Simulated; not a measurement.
## Pressure series in C

The parent structure is C in the diamond structure (space group Fd-3m, No. 227; a = 3.5538 Å).

Cell and atoms are relaxed at each pressure.

Levels (PAW): PBEsol (420 eV, without spin-orbit coupling); r2SCAN (500 eV, scalar-relativistic without spin-orbit coupling); HSE06 (420 eV, spin-orbit coupling left out).

Band gaps by level, all at the geometries relaxed with PBEsol:

| case | PBEsol | r2SCAN | HSE06 |
|---|---|---|---|
| base | 4.03 eV | 4.38 eV | 5.31 eV |
| pressure −2 GPa | 4.02 eV | 4.37 eV | ___ |
| pressure −1 GPa | 4.03 eV | 4.37 eV | 5.31 eV |
| pressure 3 GPa | 4.05 eV | 4.39 eV | 5.33 eV |
| pressure 7 GPa | 4.07 eV | 4.41 eV | 5.35 eV |
| pressure 15 GPa | 4.10 eV | ___ | 5.39 eV |
| pressure 50 GPa | 4.25 eV | 4.60 eV | ___ |
| pressure 75 GPa | 4.34 eV | 4.70 eV | 5.65 eV |

### Question
Some entries are withheld; estimate them.

### Answer

- pressure −2 GPa, HSE06: 5.30 eV
- pressure 15 GPa, r2SCAN: 4.45 eV
- pressure 50 GPa, HSE06: 5.55 eV

Single points use the geometry relaxed with PBEsol. HSE06 gaps are upper bounds (no full band path). Load acts through the strain it causes; cell and atoms are relaxed under it. No phonon test of stability was made. No other phases were tried under pressure.
